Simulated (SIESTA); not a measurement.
Relaxation of cell and atoms of CsPbI3 (Pnma, 20 atoms in the cell) at several settings

```yaml
crystal:
  lattice:
    - [10.54395, 0.00000, 0.00000]
    - [0.00000, 4.79867, 0.00000]
    - [0.00000, 0.00000, 17.85089]
  atoms:
    - { symbol: Cs, position: [0.08128, 0.75000, 0.67212] }
    - { symbol: Cs, position: [0.91872, 0.25000, 0.32788] }
    - { symbol: Cs, position: [0.41872, 0.25000, 0.17212] }
    - { symbol: Cs, position: [0.58128, 0.75000, 0.82788] }
    - { symbol: Pb, position: [0.16185, 0.25000, 0.93922] }
    - { symbol: Pb, position: [0.83815, 0.75000, 0.06078] }
    - { symbol: Pb, position: [0.33815, 0.75000, 0.43922] }
    - { symbol: Pb, position: [0.66185, 0.25000, 0.56078] }
    - { symbol: I, position: [0.33721, 0.75000, 0.00204] }
    - { symbol: I, position: [0.66279, 0.25000, 0.99796] }
    - { symbol: I, position: [0.16279, 0.25000, 0.50204] }
    - { symbol: I, position: [0.83721, 0.75000, 0.49796] }
    - { symbol: I, position: [0.02927, 0.25000, 0.11231] }
    - { symbol: I, position: [0.97073, 0.75000, 0.88769] }
    - { symbol: I, position: [0.47073, 0.75000, 0.61231] }
    - { symbol: I, position: [0.52927, 0.25000, 0.38769] }
    - { symbol: I, position: [0.29632, 0.25000, 0.78731] }
    - { symbol: I, position: [0.70368, 0.75000, 0.21269] }
    - { symbol: I, position: [0.20368, 0.75000, 0.28731] }
    - { symbol: I, position: [0.79632, 0.25000, 0.71269] }
```

Base: GGA PBE, numerical atomic orbitals DZP, PseudoDojo PBE standard norm-conserving potentials (rewritten from UPF to PSML) (SIESTA). Its settings: XC.functional = GGA; XC.authors = PBE; potentials = PseudoDojo PBE standard; PAO.BasisSize = DZP; PAO.EnergyShift = 0.005 Ry; MeshCutoff = 300 Ry; kgrid.MonkhorstPack = 2 3 1; OccupationFunction = FD; ElectronicTemperature = 10 K; MaxSCFIterations = 150; SCF.Mixer.Method = Broyden; SCF.Mixer.Weight = 0.2; SCF.Mixer.History = 8; SCF.DM.Tolerance = 1.0E-04. Starting volume 45.16 Å³ per atom.

Each line gives the change from the base single point and the result:

- MD.TypeOfRun: default → Broyden; MD.Steps: default → 40; MD.MaxForceTol: default → 0.02 eV/Ang; MD.VariableCell: default → true; MD.MaxStressTol: default → 0.05 GPa: pressure 0.02 GPa; largest force (vector length) 0.017 eV/Å; final cell a = 10.710 Å, b = 4.947 Å, c = 18.232 Å, α = β = γ = 90.00°; final volume per atom 48.31 Å³; relaxation steps 7; free energy against the base single point -12.8 meV/atom.
- MeshCutoff: 300 Ry → 420 Ry; MD.TypeOfRun: default → Broyden; MD.Steps: default → 40; MD.MaxForceTol: default → 0.02 eV/Ang; MD.VariableCell: default → true; MD.MaxStressTol: default → 0.05 GPa: pressure 0.02 GPa; largest force (vector length) 0.016 eV/Å; final cell a = 10.7101 Å, b = 4.9488 Å, c = 18.2316 Å, α = 90.00°, β = 90.00°, γ = 90.00°; final volume per atom 48.32 Å³; relaxation steps 7; free energy against the base single point -12.7 meV/atom.

The starting cell comes from a database of computed structures (which also holds hypothetical and non-ambient phases and stackings), without a prior relaxation at this level. Its lattice was rescaled by a random factor within 2.5 % of one. Values carry the incompleteness of an atom-centred basis.
